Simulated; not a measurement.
Band offset of GaAs/AlAs (0001) on GaAs by the potential line-up, from a (0001) superlattice of 6 layers of GaAs and 6 of AlAs (both in the wurtzite type), in-plane lattice that of GaAs strained by -2 %; the cell holds Ga6As12Al6 (GaAs and AlAs held in this type, which need not be the stable form). Offsets are the edge of AlAs less that of GaAs.

Levels used, each named beside its values: PBE (plane waves to 420 eV, PAW); HSE06 (plane waves to 420 eV, PAW). Geometries and values that name no level are of the first. Spin–orbit coupling is left out; PBE gaps are too small against experiment. Its k-point mesh 9×9×1, Fermi–Dirac width 0.01 eV. HSE06 ran on meshes of its own (6×6×3); its edges and gaps are taken over the mesh and over extra points off it, mostly where PBE has its edges.

| quantity (eV) | GaAs | AlAs |
|---|---|---|
| valence edge over the bulk's mean potential (HSE06) | 1.598 | 0.955 |
| conduction edge over the same (HSE06) | 2.736 | 3.190 |

In the superlattice the mean electrostatic potential energy in AlAs lies +0.155 eV against that in GaAs (PBE).

Task: Work out the offsets and the type of alignment.

Result: Valence: 0.955 − (1.598) + (+0.155) = -0.49 eV. Conduction: 3.190 − (2.736) + (+0.155) = +0.61 eV. The junction is type I (straddling).
